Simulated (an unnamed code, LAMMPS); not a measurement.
# Liquid Si, 1000 atoms, one frame of classical dynamics at 1800 K, cell scaled from the potential's lattice parameter to the PBE one and held

Cell 26.58 × 26.58 × 26.58 Å, Si1000, 1000 atoms. Prepared with modified Tersoff potential of Kumagai et al. (Si.tersoff.mod) (LAMMPS): 30 ps at 1800 K at fixed volume, last frame. 

Method: PBE, support functions at accuracy medium on the grid of 420 eV (PAW; the unnamed code).

Basis: localised support functions (accuracy medium) on a full density matrix. k-points: zone centre alone; occupations: Fermi-Dirac, 0.16 eV; spin polarisation not allowed. Scalar-relativistic, no spin-orbit coupling.

```yaml
energy of this one frame (with the electrons' smearing term) over the static perfect crystal, per atom: 0.546 eV/atom
electronic_character_of_the_cell: no gap resolved at this smearing
coordination (neighbours within 2.786 Å): 0.8 % 2-fold, 9.2 % 3-fold, 43.2 % 4-fold, 35.9 % 5-fold, 9.8 % 6-fold, 1.1 % 7-fold
Si-Si bonds, mean ± spread: 2.494 ± 0.153 Å
bond angles, mean ± spread: 104.5° ± 26.0°
pressure (static part): -0.27 GPa
cost_of_the_final_run: roughly 2.7 core-hours, 16 SCF iterations, 19 GiB
```
